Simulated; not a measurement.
Point defect Ag vacancy + Pd on the Ag site in fcc Ag

The numbers are results of PBE, PAW (plane waves to 420 eV), not measurements. Cell and caveats: 32-site cell; 6×6×6 shifted k-points; start: the Ag site; Ag 2.93 Å away; not converged in cell size; the relaxation kept the symmetry of the starting site; relaxed from one start, so a lower configuration may exist.

Neighbours after relaxation, in Å: of the emptied site: Ag 2.87, Ag 2.87, Ag 2.87, Ag 2.87, Ag 2.90, Ag 2.90, Ag 2.90, Ag 2.90 (the shell may go on); of the Pd atom: Ag 2.89, Ag 2.89, Ag 2.89, Ag 2.89, Ag 2.90, Ag 2.91, Ag 2.91, Ag 2.91 (the shell may go on).

Formation energies E_f are those of the neutral cell. Chemical conditions: host crystal and elements as references (Δμ(Ag) = 0.00 eV, Δμ(Pd) = 0.00 eV; Pd taken from its element, since no compound that bounds it was computed at this level; only phases computed here count, gases as isolated molecules at 0 K). Reference phases: Ag: fcc Ag, Pd: fcc Pd.

The name describes the start; the neighbours show where the atoms ended.

```
charge         moment (μB)  point group  largest move off a lattice site (Å)  E_f, host crystal and elements as references (eV)
------  ------------------  -----------  -----------------------------------  -------------------------------------------------
0       not spin-polarised          C2v                                 0.07                                               0.68
```

Point groups are those of the whole cell at tolerances of 0.03 and 0.1 Å ("near" where only the looser one holds); none is given for unsettled states.

All states together cost very roughly 90 core-minutes.
